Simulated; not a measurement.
Consider ZrSe$_{2}$ in the CdI2 type structure (space group P-3m1, No. 164; a = 3.660 Å, c = 5.841 Å; layered, stacked along the Cartesian z axis; relaxed with 0.1 eV smearing). Axes: x lies along a and z along c of the hexagonal cell.

The values are results of PBEsol-D3(BJ) (plane waves to 420 eV, PAW, without spin-orbit coupling), not measurements.

Strains are applied to the cell and any free atomic positions relax.

One change was made to it. Results:

The energy increases by 1.9 meV/atom; the shortest interatomic distance drops by 0.0046 Å, from 2.655 Å to 2.651 Å.

What was done to the base?
(A) tensor shear ε_xz = +1.71 %
(B) tensor shear ε_xz = +0.86 %
(C) tensor shear ε_xz = +0.29 %
(D) tensor shear ε_xz = +0.57 %

A, tensor shear ε_xz = +1.71 %. For comparison, the energy relative to the base in the other runs: tensor shear ε_xz = +0.86 % gives +0.5 meV/atom; tensor shear ε_xz = +0.29 % gives +0.1 meV/atom; tensor shear ε_xz = +0.57 % gives +0.2 meV/atom.

Stability against distortions was not tested. The final runs are not spin-polarised.

The program is a code for electronic structure.
